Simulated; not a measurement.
Consider CsPbBr3 in the cubic perovskite structure (space group Pm-3m, No. 221; a = 5.8721 Å).

Perturbation: Cl takes the place of Br on all its sites; the structure is relaxed again.

Levels (PAW): PBEsol (420 eV, no spin-orbit coupling); r2SCAN (500 eV, without spin-orbit coupling); HSE06 (420 eV, no spin-orbit coupling).

At the geometry relaxed with PBEsol, these levels gave the following band gaps, in shuffled order: (a) 2.64 eV, (b) 2.33 eV, (c) 1.83 eV.

Question: Match each gap to its level.

Answer: (a) HSE06; (b) r2SCAN; (c) PBEsol.

Single points use the geometry relaxed with PBEsol. The hybrid gap comes from the SCF mesh plus the semilocal run's edge points and a few special points and is an upper bound. With Pb present, leaving out spin-orbit coupling can change the band edges. No phonon test of stability was made. Many cubic perovskites are stable only at high temperature; tilts and polar distortions were not tested. This is not the structure that CsPbCl3 has at room temperature and ambient pressure. This is not the structure that CsPbBr3 has at room temperature and ambient pressure.
